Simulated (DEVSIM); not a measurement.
Device: TiN/La2O3/SiO2/p-Si capacitor, at 300 K.

Layer 1 from the left is La2O3, thickness (nm) 7.90. Layer 2 from the left is SiO2, thickness (nm) 0.930. Layer 3 from the left is Si, thickness (nm) 650, Na (cm⁻³) 7.9e17.

Metal gate on the left, work function 4.7 eV. Fixed charge at the semiconductor interface 4.6e10 cm⁻² (in units of +e); interface traps 1.4e12 cm⁻² eV⁻¹, uniform in energy, neutral level at 0.5 of the gap above the valence band.

The device is made up for the run: typed textbook-type constants, with dimensions and the other settings drawn at random. Values at 300 K.

La2O3: gap (eV) 5.8, affinity (eV) 1.8, permittivity 27. SiO2: gap (eV) 9, affinity (eV) 0.9, permittivity 3.9. Si: gap (eV) 1.124, affinity (eV) 4.05, permittivity 11.7, Nc (cm⁻³) 2.86e19, Nv (cm⁻³) 3.1e19.

Simulated with DEVSIM: 1D Poisson equation in equilibrium, Boltzmann statistics, complete ionisation; no quantum confinement or tunnelling. Metal contacts follow the ideal Schottky-Mott rule: no Fermi-level pinning, no interface dipoles.

### Question
What does the simulation give for the minimum of the low-frequency capacitance, the threshold voltage (band bending 2φF)?

### Answer
minimum of the low-frequency capacitance 0.395 μF/cm²; threshold voltage (band bending 2φF) 0.91 V.
